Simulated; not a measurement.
Structure of amorphous Si16O24C12H32 (periodic cell): The frame is taken from the quench, at a set temperature of 300 K (mean kinetic temperature of the stretch 352 K), run with the CHGNet potential and a short-range wall. O atoms were pushed apart under 1.9 Å during the dynamics, to hinder bonds among them. The volume is set by the preparation, not predicted. It is a model cell: composition and starting density were chosen by hand, and all elements were melted together. Levels lie close to the Fermi energy in this frame, and no moments were tried. The stretch lasted under a few ps.

```
CELL_PARAMETERS angstrom
     10.74911     0.00000     0.00000
      0.00000    10.74911     0.00000
      0.00000     0.00000    10.74911
ATOMIC_POSITIONS crystal
  Si 0.48996 0.91604 0.61224
  Si 0.34079 0.17888 0.31426
  Si 0.76179 0.29347 0.34892
  Si 0.69963 0.94565 0.63394
  Si 0.40010 0.50406 0.68602
  Si 0.50972 0.34868 0.49565
  Si 0.89130 0.10407 0.24492
  Si 0.57861 0.15518 0.72153
  Si 0.11356 0.08713 0.97296
  Si 0.85981 0.20659 0.63482
  Si 0.60974 0.07821 0.23735
  Si 0.11066 0.79596 0.00059
  Si 0.64174 0.81087 0.16453
  Si 0.43112 0.72226 0.73145
  Si 0.50896 0.57293 0.19517
  Si 0.30267 0.24934 0.98622
  O  0.51796 0.72830 0.16927
  O  0.46786 0.14447 0.22700
  O  0.75118 0.75635 0.06206
  O  0.90805 0.96036 0.20805
  O  0.53996 0.25084 0.61330
  O  0.00333 0.20001 0.19813
  O  0.46717 0.48235 0.54813
  O  0.91946 0.10387 0.39749
  O  0.01361 0.14728 0.64388
  O  0.26077 0.11515 0.92374
  O  0.27515 0.36768 0.89279
  O  0.59852 0.95469 0.13721
  O  0.25076 0.28377 0.23322
  O  0.24630 0.48196 0.66399
  O  0.16555 0.73205 0.87704
  O  0.19743 0.79448 0.12540
  O  0.79639 0.87469 0.54627
  O  0.47597 0.04903 0.69346
  O  0.07479 0.94403 0.98761
  O  0.02610 0.14516 0.85219
  O  0.62241 0.34637 0.39265
  O  0.22897 0.86948 0.66458
  O  0.55698 0.21661 0.86079
  O  0.59987 0.51472 0.08496
  C  0.33977 0.83684 0.64904
  C  0.86704 0.37018 0.69045
  C  0.74429 0.09640 0.71173
  C  0.09396 0.55133 0.33605
  C  0.08722 0.18806 0.10906
  C  0.71883 0.67338 0.97387
  C  0.74608 0.17837 0.20763
  C  0.82504 0.17018 0.45871
  C  0.25822 0.03896 0.38294
  C  0.07594 0.12567 0.74513
  C  0.67306 0.55396 0.99048
  C  0.20076 0.24836 0.12069
  H  0.18265 0.52872 0.71234
  H  0.77960 0.08650 0.80835
  H  0.82023 0.79351 0.57101
  H  0.25379 0.97094 0.30273
  H  0.60154 0.04394 0.37056
  H  0.54885 0.52772 0.31485
  H  0.99183 0.73005 0.01883
  H  0.42885 0.26532 0.02942
  H  0.85685 0.37717 0.79290
  H  0.38679 0.29119 0.42067
  H  0.18796 0.79009 0.80624
  H  0.16025 0.04640 0.41984
  H  0.56785 0.76472 0.75229
  H  0.17723 0.09787 0.73304
  H  0.66311 0.49344 0.90607
  H  0.71007 0.80139 0.28095
  H  0.72602 0.70690 0.87526
  H  0.15835 0.60943 0.27322
  H  0.18927 0.37196 0.87397
  H  0.92393 0.94497 0.12354
  H  0.31466 0.99672 0.45424
  H  0.74077 0.10460 0.47786
  H  0.28817 0.77886 0.10919
  H  0.10930 0.58045 0.43274
  H  0.78791 0.42377 0.65497
  H  0.00022 0.57231 0.30567
  H  0.37656 0.55106 0.17257
  H  0.74353 0.24274 0.12435
  H  0.95905 0.41260 0.65412
  H  0.11033 0.45304 0.31498
  H  0.58058 0.15990 0.92766
  H  0.83078 0.40533 0.30955
```

These are PBE, scalar-relativistic without spin-orbit coupling (plane waves to 420 eV, PAW) values and carry that method's errors. Sampling: the zone centre alone; Fermi-Dirac width 0.02 eV; no spin polarisation. One k-point is coarse where levels lie close to the Fermi energy, as here: forces can move by some tenths of an eV/Å on a denser mesh.

Problem. What static pressure (without the ions' kinetic part) does the frame have on this sampling and cutoff?

Solution. 1.34 GPa

Problem. Give the DFT forces beside those of the CHGNet potential, and the mean absolute difference of the components.

Solution. 
```json
[
 {"atom": "Si1", "Fx": "0.58", "Fy": "1.19", "Fz": "-0.81", "Fx CHGNet": "0.22", "Fy CHGNet": "0.06", "Fz CHGNet": "-0.43"},
 {"atom": "Si2", "Fx": "-0.21", "Fy": "0.35", "Fz": "-0.76", "Fx CHGNet": "0.39", "Fy CHGNet": "0.32", "Fz CHGNet": "-0.10"},
 {"atom": "Si3", "Fx": "-1.19", "Fy": "-0.49", "Fz": "-0.18", "Fx CHGNet": "-0.44", "Fy CHGNet": "-0.67", "Fz CHGNet": "-0.38"},
 {"atom": "Si4", "Fx": "-1.09", "Fy": "-0.68", "Fz": "1.51", "Fx CHGNet": "-0.82", "Fy CHGNet": "0.50", "Fz CHGNet": "1.00"},
 {"atom": "Si5", "Fx": "-0.71", "Fy": "0.78", "Fz": "1.60", "Fx CHGNet": "-0.62", "Fy CHGNet": "0.81", "Fz CHGNet": "0.77"},
 {"atom": "Si6", "Fx": "0.26", "Fy": "-1.10", "Fz": "0.79", "Fx CHGNet": "0.55", "Fy CHGNet": "-1.41", "Fz CHGNet": "0.14"},
 {"atom": "Si7", "Fx": "1.61", "Fy": "-0.19", "Fz": "0.49", "Fx CHGNet": "0.38", "Fy CHGNet": "0.26", "Fz CHGNet": "0.54"},
 {"atom": "Si8", "Fx": "0.10", "Fy": "-0.04", "Fz": "0.59", "Fx CHGNet": "0.42", "Fy CHGNet": "0.24", "Fz CHGNet": "0.45"},
 {"atom": "Si9", "Fx": "0.78", "Fy": "0.61", "Fz": "0.29", "Fx CHGNet": "0.37", "Fy CHGNet": "0.38", "Fz CHGNet": "0.10"},
 {"atom": "Si10", "Fx": "-0.19", "Fy": "-1.23", "Fz": "-1.22", "Fx CHGNet": "0.10", "Fy CHGNet": "-0.18", "Fz CHGNet": "-0.84"},
 {"atom": "Si11", "Fx": "-1.78", "Fy": "-0.77", "Fz": "-0.56", "Fx CHGNet": "-1.17", "Fy CHGNet": "-0.18", "Fz CHGNet": "-0.55"},
 {"atom": "Si12", "Fx": "-0.69", "Fy": "-0.81", "Fz": "0.62", "Fx CHGNet": "-0.69", "Fy CHGNet": "-0.11", "Fz CHGNet": "0.33"},
 {"atom": "Si13", "Fx": "1.69", "Fy": "0.45", "Fz": "-0.09", "Fx CHGNet": "0.77", "Fy CHGNet": "0.53", "Fz CHGNet": "-0.19"},
 {"atom": "Si14", "Fx": "0.11", "Fy": "-1.49", "Fz": "1.29", "Fx CHGNet": "1.01", "Fy CHGNet": "-0.54", "Fz CHGNet": "0.32"},
 {"atom": "Si15", "Fx": "0.04", "Fy": "1.38", "Fz": "-1.70", "Fx CHGNet": "-0.28", "Fy CHGNet": "1.13", "Fz CHGNet": "-0.38"},
 {"atom": "Si16", "Fx": "0.87", "Fy": "0.78", "Fz": "-0.16", "Fx CHGNet": "-0.19", "Fy CHGNet": "0.21", "Fz CHGNet": "0.24"},
 {"atom": "O17", "Fx": "-0.89", "Fy": "-1.24", "Fz": "0.26", "Fx CHGNet": "-0.71", "Fy CHGNet": "-0.95", "Fz CHGNet": "0.19"},
 {"atom": "O18", "Fx": "-0.65", "Fy": "0.29", "Fz": "0.58", "Fx CHGNet": "-0.74", "Fy CHGNet": "0.23", "Fz CHGNet": "0.50"},
 {"atom": "O19", "Fx": "-1.53", "Fy": "1.01", "Fz": "1.05", "Fx CHGNet": "-0.93", "Fy CHGNet": "-0.13", "Fz CHGNet": "0.20"},
 {"atom": "O20", "Fx": "-0.11", "Fy": "-0.29", "Fz": "0.95", "Fx CHGNet": "-0.20", "Fy CHGNet": "-0.30", "Fz CHGNet": "1.43"},
 {"atom": "O21", "Fx": "0.23", "Fy": "2.27", "Fz": "-1.80", "Fx CHGNet": "0.07", "Fy CHGNet": "1.66", "Fz CHGNet": "-1.35"},
 {"atom": "O22", "Fx": "-1.10", "Fy": "-0.54", "Fz": "0.61", "Fx CHGNet": "0.10", "Fy CHGNet": "0.15", "Fz CHGNet": "0.14"},
 {"atom": "O23", "Fx": "0.48", "Fy": "-0.26", "Fz": "-1.12", "Fx CHGNet": "0.22", "Fy CHGNet": "-0.03", "Fz CHGNet": "-0.41"},
 {"atom": "O24", "Fx": "-0.15", "Fy": "-0.17", "Fz": "-0.67", "Fx CHGNet": "0.22", "Fy CHGNet": "-0.18", "Fz CHGNet": "-0.18"},
 {"atom": "O25", "Fx": "-0.60", "Fy": "0.26", "Fz": "0.27", "Fx CHGNet": "-0.12", "Fy CHGNet": "-0.04", "Fz CHGNet": "0.66"},
 {"atom": "O26", "Fx": "-1.31", "Fy": "-0.92", "Fz": "0.05", "Fx CHGNet": "-0.70", "Fy CHGNet": "-0.48", "Fz CHGNet": "0.25"},
 {"atom": "O27", "Fx": "1.03", "Fy": "-0.27", "Fz": "0.35", "Fx CHGNet": "1.20", "Fy CHGNet": "-0.14", "Fz CHGNet": "0.40"},
 {"atom": "O28", "Fx": "0.50", "Fy": "1.16", "Fz": "0.65", "Fx CHGNet": "0.46", "Fy CHGNet": "0.58", "Fz CHGNet": "0.57"},
 {"atom": "O29", "Fx": "0.39", "Fy": "0.03", "Fz": "1.05", "Fx CHGNet": "0.14", "Fy CHGNet": "-0.76", "Fz CHGNet": "0.38"},
 {"atom": "O30", "Fx": "-0.71", "Fy": "0.50", "Fz": "-0.09", "Fx CHGNet": "-0.21", "Fy CHGNet": "0.65", "Fz CHGNet": "0.20"},
 {"atom": "O31", "Fx": "0.64", "Fy": "0.66", "Fz": "-1.29", "Fx CHGNet": "0.76", "Fy CHGNet": "0.39", "Fz CHGNet": "-1.26"},
 {"atom": "O32", "Fx": "1.94", "Fy": "-0.54", "Fz": "-0.15", "Fx CHGNet": "1.71", "Fy CHGNet": "-0.49", "Fz CHGNet": "0.09"},
 {"atom": "O33", "Fx": "1.44", "Fy": "0.09", "Fz": "-1.49", "Fx CHGNet": "0.61", "Fy CHGNet": "0.75", "Fz CHGNet": "-1.02"},
 {"atom": "O34", "Fx": "-0.72", "Fy": "-0.28", "Fz": "0.84", "Fx CHGNet": "-0.73", "Fy CHGNet": "-0.55", "Fz CHGNet": "0.37"},
 {"atom": "O35", "Fx": "-0.38", "Fy": "0.63", "Fz": "-0.63", "Fx CHGNet": "-0.25", "Fy CHGNet": "0.47", "Fz CHGNet": "-0.44"},
 {"atom": "O36", "Fx": "-0.34", "Fy": "-0.19", "Fz": "0.93", "Fx CHGNet": "-0.19", "Fy CHGNet": "-0.15", "Fz CHGNet": "0.43"},
 {"atom": "O37", "Fx": "-0.03", "Fy": "-0.11", "Fz": "0.67", "Fx CHGNet": "-0.36", "Fy CHGNet": "-0.07", "Fz CHGNet": "0.74"},
 {"atom": "O38", "Fx": "-0.55", "Fy": "-0.18", "Fz": "-0.63", "Fx CHGNet": "0.72", "Fy CHGNet": "-0.35", "Fz CHGNet": "-0.06"},
 {"atom": "O39", "Fx": "0.23", "Fy": "-0.06", "Fz": "-0.05", "Fx CHGNet": "0.24", "Fy CHGNet": "-0.20", "Fz CHGNet": "-0.32"},
 {"atom": "O40", "Fx": "0.43", "Fy": "-1.16", "Fz": "1.28", "Fx CHGNet": "0.75", "Fy CHGNet": "-0.44", "Fz CHGNet": "-0.51"},
 {"atom": "C41", "Fx": "0.84", "Fy": "0.25", "Fz": "1.22", "Fx CHGNet": "-1.17", "Fy CHGNet": "0.27", "Fz CHGNet": "0.22"},
 {"atom": "C42", "Fx": "1.03", "Fy": "0.47", "Fz": "-0.14", "Fx CHGNet": "0.99", "Fy CHGNet": "0.28", "Fz CHGNet": "-0.25"},
 {"atom": "C43", "Fx": "0.20", "Fy": "0.84", "Fz": "0.03", "Fx CHGNet": "0.23", "Fy CHGNet": "0.16", "Fz CHGNet": "0.03"},
 {"atom": "C44", "Fx": "1.10", "Fy": "0.94", "Fz": "-1.25", "Fx CHGNet": "1.01", "Fy CHGNet": "0.84", "Fz CHGNet": "-1.06"},
 {"atom": "C45", "Fx": "2.00", "Fy": "0.89", "Fz": "-0.94", "Fx CHGNet": "0.92", "Fy CHGNet": "-0.37", "Fz CHGNet": "-0.96"},
 {"atom": "C46", "Fx": "-0.23", "Fy": "-1.98", "Fz": "-1.42", "Fx CHGNet": "-0.14", "Fy CHGNet": "-0.44", "Fz CHGNet": "-0.76"},
 {"atom": "C47", "Fx": "-0.95", "Fy": "1.96", "Fz": "-0.05", "Fx CHGNet": "-0.69", "Fy CHGNet": "1.41", "Fz CHGNet": "-0.08"},
 {"atom": "C48", "Fx": "-0.97", "Fy": "0.84", "Fz": "2.10", "Fx CHGNet": "-0.99", "Fy CHGNet": "0.34", "Fz CHGNet": "1.43"},
 {"atom": "C49", "Fx": "-0.93", "Fy": "-0.23", "Fz": "-1.41", "Fx CHGNet": "-0.81", "Fy CHGNet": "-0.28", "Fz CHGNet": "-1.36"},
 {"atom": "C50", "Fx": "1.37", "Fy": "-0.14", "Fz": "-2.50", "Fx CHGNet": "0.79", "Fy CHGNet": "-0.10", "Fz CHGNet": "-1.31"},
 {"atom": "C51", "Fx": "-0.81", "Fy": "1.77", "Fz": "-1.72", "Fx CHGNet": "-0.47", "Fy CHGNet": "0.43", "Fz CHGNet": "-0.34"},
 {"atom": "C52", "Fx": "-0.62", "Fy": "-1.25", "Fz": "0.62", "Fx CHGNet": "-0.35", "Fy CHGNet": "0.16", "Fz CHGNet": "0.45"},
 {"atom": "H53", "Fx": "1.16", "Fy": "-0.38", "Fz": "-0.47", "Fx CHGNet": "0.65", "Fy CHGNet": "-0.38", "Fz CHGNet": "-0.41"},
 {"atom": "H54", "Fx": "-0.29", "Fy": "-0.36", "Fz": "-0.26", "Fx CHGNet": "-0.06", "Fy CHGNet": "-0.25", "Fz CHGNet": "-0.10"},
 {"atom": "H55", "Fx": "0.37", "Fy": "-0.91", "Fz": "0.14", "Fx CHGNet": "0.53", "Fy CHGNet": "-1.33", "Fz CHGNet": "0.25"},
 {"atom": "H56", "Fx": "0.00", "Fy": "0.32", "Fz": "0.60", "Fx CHGNet": "-0.03", "Fy CHGNet": "0.44", "Fz CHGNet": "0.63"},
 {"atom": "H57", "Fx": "0.52", "Fy": "-0.52", "Fz": "0.08", "Fx CHGNet": "0.35", "Fy CHGNet": "-0.44", "Fz CHGNet": "0.17"},
 {"atom": "H58", "Fx": "0.31", "Fy": "0.14", "Fz": "0.53", "Fx CHGNet": "0.12", "Fy CHGNet": "0.23", "Fz CHGNet": "0.19"},
 {"atom": "H59", "Fx": "-0.06", "Fy": "0.08", "Fz": "0.44", "Fx CHGNet": "-0.05", "Fy CHGNet": "0.00", "Fz CHGNet": "0.37"},
 {"atom": "H60", "Fx": "0.42", "Fy": "-0.07", "Fz": "0.03", "Fx CHGNet": "0.55", "Fy CHGNet": "0.01", "Fz CHGNet": "0.08"},
 {"atom": "H61", "Fx": "0.44", "Fy": "-0.05", "Fz": "-0.29", "Fx CHGNet": "0.42", "Fy CHGNet": "-0.12", "Fz CHGNet": "-0.28"},
 {"atom": "H62", "Fx": "0.38", "Fy": "-0.39", "Fz": "-0.04", "Fx CHGNet": "0.25", "Fy CHGNet": "-0.33", "Fz CHGNet": "-0.03"},
 {"atom": "H63", "Fx": "-0.07", "Fy": "-0.54", "Fz": "0.14", "Fx CHGNet": "-0.14", "Fy CHGNet": "-0.49", "Fz CHGNet": "0.30"},
 {"atom": "H64", "Fx": "0.92", "Fy": "0.46", "Fz": "-0.40", "Fx CHGNet": "0.88", "Fy CHGNet": "0.50", "Fz CHGNet": "-0.43"},
 {"atom": "H65", "Fx": "-0.67", "Fy": "0.08", "Fz": "-0.68", "Fx CHGNet": "-0.73", "Fy CHGNet": "-0.27", "Fz CHGNet": "-0.08"},
 {"atom": "H66", "Fx": "-1.26", "Fy": "0.16", "Fz": "0.18", "Fx CHGNet": "-1.13", "Fy CHGNet": "0.25", "Fz CHGNet": "0.01"},
 {"atom": "H67", "Fx": "0.05", "Fy": "0.57", "Fz": "0.63", "Fx CHGNet": "0.21", "Fy CHGNet": "0.35", "Fz CHGNet": "0.54"},
 {"atom": "H68", "Fx": "0.13", "Fy": "0.09", "Fz": "0.52", "Fx CHGNet": "0.21", "Fy CHGNet": "0.03", "Fz CHGNet": "0.51"},
 {"atom": "H69", "Fx": "0.69", "Fy": "-0.48", "Fz": "0.72", "Fx CHGNet": "0.14", "Fy CHGNet": "-0.20", "Fz CHGNet": "0.50"},
 {"atom": "H70", "Fx": "-0.84", "Fy": "-0.79", "Fz": "0.93", "Fx CHGNet": "-0.69", "Fy CHGNet": "-0.67", "Fz CHGNet": "0.78"},
 {"atom": "H71", "Fx": "-1.20", "Fy": "0.37", "Fz": "-0.48", "Fx CHGNet": "-1.34", "Fy CHGNet": "0.32", "Fz CHGNet": "-0.56"},
 {"atom": "H72", "Fx": "0.31", "Fy": "-0.72", "Fz": "-1.70", "Fx CHGNet": "0.43", "Fy CHGNet": "-0.54", "Fz CHGNet": "-1.96"},
 {"atom": "H73", "Fx": "0.54", "Fy": "-0.26", "Fz": "0.44", "Fx CHGNet": "0.44", "Fy CHGNet": "-0.19", "Fz CHGNet": "0.49"},
 {"atom": "H74", "Fx": "0.67", "Fy": "0.74", "Fz": "-0.35", "Fx CHGNet": "0.61", "Fy CHGNet": "0.33", "Fz CHGNet": "-0.42"},
 {"atom": "H75", "Fx": "-1.29", "Fy": "0.17", "Fz": "0.38", "Fx CHGNet": "-1.11", "Fy CHGNet": "0.16", "Fz CHGNet": "0.34"},
 {"atom": "H76", "Fx": "-0.01", "Fy": "-0.35", "Fz": "-0.08", "Fx CHGNet": "-0.01", "Fy CHGNet": "-0.27", "Fz CHGNet": "-0.04"},
 {"atom": "H77", "Fx": "0.00", "Fy": "0.09", "Fz": "-0.29", "Fx CHGNet": "-0.03", "Fy CHGNet": "0.14", "Fz CHGNet": "-0.30"},
 {"atom": "H78", "Fx": "-0.50", "Fy": "0.25", "Fz": "0.04", "Fx CHGNet": "-0.49", "Fy CHGNet": "0.15", "Fz CHGNet": "0.02"},
 {"atom": "H79", "Fx": "-0.32", "Fy": "-0.41", "Fz": "-0.11", "Fx CHGNet": "-0.26", "Fy CHGNet": "-0.24", "Fz CHGNet": "-0.11"},
 {"atom": "H80", "Fx": "0.09", "Fy": "-0.92", "Fz": "0.51", "Fx CHGNet": "0.03", "Fy CHGNet": "-0.62", "Fz CHGNet": "0.34"},
 {"atom": "H81", "Fx": "-1.36", "Fy": "-0.40", "Fz": "0.71", "Fx CHGNet": "-1.40", "Fy CHGNet": "-0.52", "Fz CHGNet": "0.71"},
 {"atom": "H82", "Fx": "0.20", "Fy": "-0.01", "Fz": "0.43", "Fx CHGNet": "0.12", "Fy CHGNet": "-0.04", "Fz CHGNet": "0.33"},
 {"atom": "H83", "Fx": "-0.15", "Fy": "0.21", "Fz": "-0.21", "Fx CHGNet": "-0.11", "Fy CHGNet": "0.22", "Fz CHGNet": "0.02"},
 {"atom": "H84", "Fx": "0.35", "Fy": "0.02", "Fz": "0.06", "Fx CHGNet": "0.25", "Fy CHGNet": "0.12", "Fz CHGNet": "0.10"}
]
```
(forces in eV/Å)
Mean absolute difference 0.314 eV/Å against an r.m.s. DFT component of 0.81 eV/Å.
